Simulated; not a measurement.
Take LiH in the rock salt structure (space group Fm-3m, No. 225) as the base.

```
LiH
1.0
    0.00000     2.00193     2.00193
    2.00193     0.00000     2.00193
    2.00193     2.00193     0.00000
H Li
1 1
Direct
  0.00000   0.00000   0.00000
  0.50000   0.50000   0.50000
```

Cartesian axes are those of the cell as printed.

Calculations: unnamed code, r2SCAN, PAW, cutoff 500 eV, no SOC, earlier PAW set.

It is then changed as follows: uniaxial strain ε_yy = −0.84 %, all other strain components held at zero; the atoms relax in the strained cell.

**Question.** Predict the stress tensor and what it implies for the stiffness.

**Answer.** Stress of the strained cell less that of the base (GPa, compression positive):
```
   0.11    0.00    0.00
   0.00    0.73    0.00
   0.00    0.00    0.11
```

Then −Δσ_ii/ε with ε = -0.0084 gives relaxed-ion elastic constants: C22 ≈ 87 GPa.

No phonon test of stability was made.
